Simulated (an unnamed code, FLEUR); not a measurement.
# Code comparison for Ti2Cu (I4/mmm, 3 atoms in the cell)

Self-consistent single point.

```yaml
crystal:
  lattice:
    - [-1.48697, 1.48697, 5.40636]
    - [1.48697, -1.48697, 5.40636]
    - [1.48697, 1.48697, -5.40636]
  atoms:
    - { symbol: Ti, position: [0.66136, 0.66136, 0.00000] }
    - { symbol: Ti, position: [0.33864, 0.33864, 0.00000] }
    - { symbol: Cu, position: [0.00000, 0.00000, 0.00000] }
```

Shared settings, as the unnamed code writes them: kpoints.mp_grid.grid = 5 5 5; scf.occupations.method = fermi_dirac; scf.occupations.width = 0.136 eV. Potentials and cutoffs stand in the table.

```tsv
code	model	largest force (eV/Å)	cutoff
FLEUR	PBEsol, all-electron FLAPW (FLEUR), scalar-relativistic valence	0.085	Kmax 4.2 1/bohr
unnamed code	PBEsol, PAW files made with PBE	0.068	420 eV
```

On the unnamed code's run: spin polarisation is off.

The spread over the programs that give each value: largest force within 0.017 eV/Å.

FLEUR treats all electrons, but the usual bases taken here (sphere radii, linearisation, local orbitals, empty states) were not tested for convergence, so the values are no reference for the others.

On the base mesh (11 11 11) the unnamed code gave a pressure of -8.28 GPa and a largest force of 0.021 eV/Å, so its force in the table, from the 5 5 5 mesh, is far from converged with the k-points.

The starting cell comes from a database of computed structures (which also holds hypothetical and non-ambient phases and stackings), without a prior relaxation at this level. Its lattice was rescaled by a random factor within 2.5 % of one.

Keys are those of the unnamed code.
